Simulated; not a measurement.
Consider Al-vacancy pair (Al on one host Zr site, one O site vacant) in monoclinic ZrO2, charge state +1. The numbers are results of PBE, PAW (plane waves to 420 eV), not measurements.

Settings: 96 host sites, the relaxed PBE lattice, the Γ point alone, smearing 0.01 eV, spin-restricted, no image-charge correction. Energies are static. The charge state is imposed; whether it is stable for some Fermi level was not computed. Forms of the defect that were not tried may lie lower.

Barriers: single points on a 2×2×2 k-point mesh shifted by half a step at the bands' geometries.

Relaxed starting cell (atoms counted from 1):

```
CELL_PARAMETERS angstrom
     10.37868     0.00000     0.00000
      0.00000    10.48354     0.00000
     -1.80708     0.00000    10.60481
ATOMIC_POSITIONS crystal
  Al 0.14229 0.26707 0.32056
  Zr 0.13742 0.23007 0.85653
  Zr 0.13660 0.72984 0.35679
  Zr 0.13943 0.72895 0.85803
  Zr 0.63588 0.22905 0.35591
  Zr 0.63562 0.23063 0.85498
  Zr 0.63069 0.72333 0.35420
  Zr 0.63959 0.72881 0.85562
  Zr 0.36440 0.27251 0.14423
  Zr 0.35533 0.26805 0.63766
  Zr 0.36110 0.77471 0.14875
  Zr 0.36536 0.76844 0.64571
  Zr 0.86510 0.27206 0.14792
  Zr 0.86318 0.27090 0.64455
  Zr 0.86198 0.77413 0.14444
  Zr 0.86295 0.77309 0.64428
  Zr 0.36022 0.47670 0.39477
  Zr 0.36433 0.47743 0.89247
  Zr 0.35465 0.98594 0.39826
  Zr 0.36507 0.97655 0.90122
  Zr 0.86463 0.47597 0.39402
  Zr 0.86095 0.47765 0.89406
  Zr 0.84179 0.96953 0.39168
  Zr 0.86368 0.98087 0.89561
  Zr 0.13643 0.02824 0.11307
  Zr 0.14536 0.01239 0.62213
  Zr 0.13609 0.52773 0.10220
  Zr 0.13517 0.52307 0.60509
  Zr 0.63865 0.02374 0.10466
  Zr 0.63385 0.02318 0.60750
  Zr 0.63859 0.52233 0.10449
  Zr 0.63811 0.52029 0.60494
  O  0.02986 0.09686 0.93363
  O  0.03031 0.59149 0.42593
  O  0.02907 0.59148 0.92548
  O  0.52922 0.09020 0.42807
  O  0.53279 0.08901 0.92830
  O  0.53046 0.58555 0.42790
  O  0.53362 0.58806 0.92571
  O  0.46979 0.41200 0.07206
  O  0.46396 0.41067 0.57341
  O  0.47026 0.91234 0.07677
  O  0.46518 0.91329 0.57579
  O  0.97002 0.40952 0.07233
  O  0.96689 0.41377 0.57383
  O  0.96869 0.91426 0.07337
  O  0.96671 0.92158 0.56151
  O  0.46976 0.34185 0.32112
  O  0.46524 0.33695 0.82078
  O  0.46417 0.83864 0.32730
  O  0.47007 0.83755 0.82539
  O  0.97757 0.33786 0.32727
  O  0.96839 0.33987 0.82084
  O  0.96865 0.85013 0.32175
  O  0.97265 0.84637 0.81866
  O  0.03474 0.16085 0.19943
  O  0.03186 0.15973 0.67213
  O  0.03007 0.66510 0.17667
  O  0.03325 0.66577 0.67507
  O  0.53331 0.16282 0.17706
  O  0.52787 0.16128 0.67611
  O  0.52874 0.66096 0.17623
  O  0.53324 0.66116 0.67631
  O  0.22624 0.35524 0.47029
  O  0.22694 0.37272 0.98321
  O  0.22178 0.86738 0.49242
  O  0.22602 0.87240 0.99184
  O  0.72589 0.37031 0.48752
  O  0.72515 0.37361 0.98694
  O  0.72053 0.86898 0.48676
  O  0.72735 0.87368 0.98767
  O  0.27426 0.12771 0.02016
  O  0.25923 0.11278 0.52188
  O  0.27360 0.62979 0.01317
  O  0.27402 0.62338 0.51329
  O  0.77605 0.13028 0.01495
  O  0.77499 0.12522 0.51133
  O  0.77511 0.62981 0.01240
  O  0.77362 0.62844 0.51311
  O  0.27159 0.13944 0.27448
  O  0.27355 0.12000 0.77146
  O  0.27159 0.62582 0.26341
  O  0.27324 0.62147 0.76356
  O  0.77537 0.11900 0.26530
  O  0.77205 0.12342 0.76290
  O  0.77292 0.62115 0.26224
  O  0.77669 0.62343 0.76158
  O  0.22254 0.38377 0.23015
  O  0.22421 0.37698 0.72978
  O  0.22512 0.88720 0.24195
  O  0.23024 0.87523 0.74461
  O  0.73100 0.37621 0.23810
  O  0.72497 0.37848 0.73728
  O  0.72063 0.87555 0.23784
  O  0.72730 0.87878 0.73671
```
Cell charge +1.

End state 1 differs by these moves (Å; atoms that move under 0.08 Å are left out):

| atom | element | Δx | Δy | Δz |
|---|---|---|---|---|
| 1 | Al | -0.25 | -0.41 | 0.61 |
| 7 | Zr | 0.08 | 0.04 | 0.04 |
| 9 | Zr | -0.07 | 0.06 | 0.00 |
| 13 | Zr | -0.15 | 0.09 | -0.06 |
| 19 | Zr | 0.04 | -0.10 | 0.06 |
| 23 | Zr | 0.24 | 0.12 | 0.06 |
| 25 | Zr | 0.11 | -0.13 | -0.10 |
| 26 | Zr | -0.06 | 0.10 | -0.15 |
| 33 | O | -0.06 | 0.11 | 0.15 |
| 34 | O | 0.02 | -0.09 | -0.03 |
| 45 | O | 0.04 | -0.10 | -0.07 |
| 46 | O | -0.04 | 0.13 | 0.13 |
| 47 | O | 0.00 | -0.11 | 0.14 |
| 48 | O | -0.04 | -0.07 | 0.03 |
| 52 | O | 0.02 | -0.17 | -0.16 |
| 54 | O | -0.01 | -0.12 | 0.05 |
| 55 | O | -0.04 | -0.02 | 0.10 |
| 56 | O | -0.45 | -0.68 | 2.44 |
| 57 | O | -0.06 | -0.04 | 0.13 |
| 60 | O | -0.07 | -0.04 | 0.03 |
| 64 | O | -0.08 | 0.02 | 0.08 |
| 73 | O | 0.18 | 0.08 | -0.07 |
| 80 | O | -0.66 | 0.06 | -0.24 |
| 88 | O | 0.14 | 0.14 | -0.01 |

Estimate the forward and backward barriers to end state 1 that PBE, PAW returns for this input.

forward 1.10 eV, backward 1.06 eV; at the saddle point atom 56 has neighbours Al at 1.94; Zr at 2.19 Å. The saddle point's order was not checked.

End state 2 differs by these moves (Å; atoms that move under 0.08 Å are left out):

| atom | element | Δx | Δy | Δz |
|---|---|---|---|---|
| 10 | Zr | 0.07 | 0.04 | 0.05 |
| 16 | Zr | -0.14 | -0.19 | 0.12 |
| 23 | Zr | 0.16 | 0.18 | -0.07 |
| 26 | Zr | 0.15 | 0.18 | -0.12 |
| 34 | O | 0.04 | -0.07 | -0.03 |
| 36 | O | 0.07 | -0.04 | -0.01 |
| 43 | O | 0.11 | -0.07 | -0.03 |
| 47 | O | 0.81 | 1.38 | -1.13 |
| 50 | O | 0.08 | 0.02 | -0.02 |
| 54 | O | -0.06 | -0.17 | 0.07 |
| 55 | O | 0.03 | 0.08 | -0.14 |
| 56 | O | 0.01 | 0.06 | -0.10 |
| 57 | O | -0.01 | -0.04 | 0.11 |
| 59 | O | 0.01 | 0.08 | -0.10 |
| 61 | O | 0.09 | 0.03 | 0.00 |
| 70 | O | 0.38 | 0.03 | 0.15 |
| 73 | O | 0.35 | 0.00 | 0.11 |
| 81 | O | 0.05 | 0.09 | 0.01 |
| 84 | O | -0.02 | 0.06 | -0.06 |
| 91 | O | -0.01 | 0.06 | -0.07 |
| 95 | O | -0.06 | -0.03 | 0.05 |

Predict the forward and backward barriers to end state 2 from PBE, PAW.

forward 0.78 eV, backward 0.13 eV; at the saddle point atom 47 has neighbours Zr at 1.90, Zr at 1.92 Å. The saddle point's order was not checked.

End state 3 differs by these moves (Å; atoms that move under 0.08 Å are left out):

| atom | element | Δx | Δy | Δz |
|---|---|---|---|---|
| 1 | Al | -0.24 | -0.28 | 0.21 |
| 2 | Zr | 0.01 | 0.10 | 0.15 |
| 7 | Zr | 0.08 | 0.09 | 0.01 |
| 9 | Zr | -0.05 | 0.01 | 0.08 |
| 14 | Zr | -0.24 | 0.12 | -0.04 |
| 19 | Zr | 0.10 | -0.01 | -0.05 |
| 23 | Zr | 0.30 | 0.20 | 0.06 |
| 26 | Zr | 0.13 | -0.02 | -0.31 |
| 32 | Zr | -0.06 | 0.09 | -0.05 |
| 33 | O | 0.03 | -0.04 | -0.09 |
| 35 | O | 0.04 | -0.06 | -0.03 |
| 36 | O | 0.09 | -0.03 | -0.03 |
| 43 | O | 0.11 | -0.09 | -0.03 |
| 45 | O | 0.00 | -0.10 | -0.02 |
| 47 | O | 0.00 | 0.08 | 0.21 |
| 50 | O | 0.07 | 0.03 | -0.06 |
| 52 | O | -0.05 | 0.05 | -0.08 |
| 53 | O | 0.00 | -0.11 | -0.10 |
| 54 | O | 0.03 | -0.05 | 0.06 |
| 55 | O | -0.04 | -0.08 | 0.07 |
| 56 | O | -0.01 | 0.05 | -0.18 |
| 57 | O | 0.57 | -0.53 | -2.48 |
| 61 | O | 0.09 | 0.03 | 0.01 |
| 64 | O | -0.06 | -0.05 | 0.09 |
| 65 | O | 0.00 | 0.03 | 0.10 |
| 66 | O | 0.07 | 0.01 | -0.04 |
| 68 | O | -0.06 | 0.07 | -0.01 |
| 70 | O | 0.14 | 0.09 | 0.00 |
| 73 | O | 0.44 | -0.05 | 0.12 |
| 77 | O | 0.02 | 0.10 | 0.02 |
| 80 | O | -0.06 | -0.07 | 0.02 |
| 81 | O | -0.39 | 0.04 | -0.16 |
| 88 | O | -0.04 | -0.03 | 0.08 |
| 89 | O | -0.04 | 0.00 | 0.09 |
| 94 | O | 0.07 | 0.06 | 0.00 |

Give the forward and backward barriers to end state 3 at the level PBE, PAW.

forward 1.25 eV, backward 0.51 eV; at the saddle point atom 57 has neighbours O at 2.52, O at 2.54; Zr at 2.03, Zr at 2.24, Zr at 2.57 Å. The saddle point's order was not checked.

End state 4 differs by these moves (Å; atoms that move under 0.08 Å are left out):

```tsv
atom	element	Δx	Δy	Δz
1	Al	0.08	-0.73	0.55
7	Zr	0.01	0.08	0.00
13	Zr	0.02	-0.10	-0.11
19	Zr	0.08	-0.11	0.01
21	Zr	-0.17	0.19	0.12
23	Zr	0.25	0.12	0.06
26	Zr	-0.07	0.10	-0.12
32	Zr	-0.10	-0.01	0.01
33	O	-0.06	0.08	0.11
34	O	0.01	-0.16	-0.11
43	O	0.05	-0.06	-0.01
45	O	0.04	-0.16	-0.17
46	O	-0.04	0.10	0.10
47	O	0.00	-0.11	0.14
52	O	0.44	-2.56	1.11
54	O	-0.02	-0.15	0.06
55	O	-0.03	-0.05	0.07
56	O	0.05	0.25	0.10
57	O	-0.07	-0.04	0.14
59	O	-0.04	-0.10	-0.03
64	O	-0.07	-0.10	-0.05
73	O	0.20	0.03	-0.03
80	O	0.03	-0.13	0.01
88	O	0.17	0.07	-0.04
92	O	0.34	0.01	0.12
```

Predict the forward and backward barriers to end state 4 from PBE, PAW.

forward 1.36 eV, backward 1.37 eV; at the saddle point atom 52 has neighbours Al at 1.80 Å. The saddle point's order was not checked.
